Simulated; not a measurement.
Cell of (GaAs)6/(AlAs)6 wurtzite (0001) superlattice on GaAs +2.0% (GaAs and AlAs held in this type, which need not be the stable form), with its geometry taken from a PBE run:

```xyz
24
Lattice="4.1306 0.0000 0.0000 -2.0653 3.5772 0.0000 0.0000 0.0000 39.6399" Properties=species:S:1:pos:R:3 pbc="T T T"
Ga     0.0000     2.3848    -0.0054
As     0.0000     2.3848     2.4964
Ga     2.0653     1.1924     3.3076
As     2.0653     1.1924     5.8114
Ga     0.0000     2.3848     6.6234
As     0.0000     2.3848     9.1273
Ga     2.0653     1.1924     9.9393
As     2.0653     1.1924    12.4434
Ga     0.0000     2.3848    13.2554
As     0.0000     2.3848    15.7592
Ga     2.0653     1.1924    16.5743
As     2.0653     1.1924    19.0782
Al     0.0000     2.3848    19.8694
As     0.0000     2.3848    22.3634
Al     2.0653     1.1924    23.1617
As     2.0653     1.1924    25.6543
Al     0.0000     2.3848    26.4529
As     0.0000     2.3848    28.9453
Al     2.0653     1.1924    29.7438
As     2.0653     1.1924    32.2362
Al     0.0000     2.3848    33.0345
As     0.0000     2.3848    35.5268
Al     2.0653     1.1924    36.3214
As     2.0653     1.1924    38.8158
```

Method: HSE06 (plane waves to 420 eV, PAW). Scalar-relativistic, without spin–orbit coupling. Its k-point mesh 6×6×1, Fermi–Dirac width 0.01 eV. HSE06 ran on meshes of its own (6×6×1); its edges and gaps are taken over the mesh and over extra points off it, mostly where PBE has its edges.

Give the plane-averaged electrostatic potential energy of an electron along the normal (the smooth PAW potential), about its mean over the cell.


```
z (Å) | V (eV)
    0.000 | ### -3.55
    0.734 | ###################### 1.77
    1.321 | ############################## 4.12
    2.055 | ################ 0.22
    2.643 | ######## -2.20
    3.377 | #### -3.17
    3.964 | ################### 1.03
    4.698 | ############################## 4.00
    5.285 | ################# 0.44
    6.019 | ###### -2.74
    6.753 | ###### -2.72
    7.341 | ##################### 1.53
    8.075 | ############################# 3.80
    8.662 | ################ 0.25
    9.396 | #### -3.26
    9.983 | #### -3.38
   10.717 | ####################### 2.02
   11.452 | ############################ 3.52
   12.039 | ################ 0.11
   12.773 | ## -3.74
   13.360 | ##### -2.94
   14.094 | ######################## 2.49
   14.681 | ############################# 3.85
   15.416 | ################ 0.02
   16.003 | ##### -3.07
   16.737 | ####### -2.53
   17.471 | ########################## 2.88
   18.058 | ############################ 3.59
   18.792 | ############### -0.24
   19.380 | #### -3.37
   20.114 | ########## -1.47
   20.701 | ####################### 2.18
   21.435 | ########################## 3.05
   22.022 | ############### -0.11
   22.756 | ## -3.78
   23.490 | ############ -1.02
   24.078 | ######################### 2.78
   24.812 | ######################## 2.44
   25.399 | ############### -0.22
   26.133 | # -3.97
   26.720 | ########### -1.28
   27.454 | ########################### 3.28
   28.042 | ########################## 2.92
   28.776 | ############## -0.40
   29.510 | ## -3.96
   30.097 | ############ -0.88
   30.831 | ############################ 3.64
   31.418 | ######################## 2.28
   32.152 | ############# -0.72
   32.740 | # -3.97
   33.474 | ############## -0.46
   34.208 | ############################# 3.87
   34.795 | ##################### 1.60
   35.529 | ########### -1.22
   36.116 | ## -3.88
   36.850 | ################ 0.06
   37.438 | ############################# 3.78
   38.172 | ################### 1.08
   38.759 | ############# -0.61
   39.493 |  -4.39
```
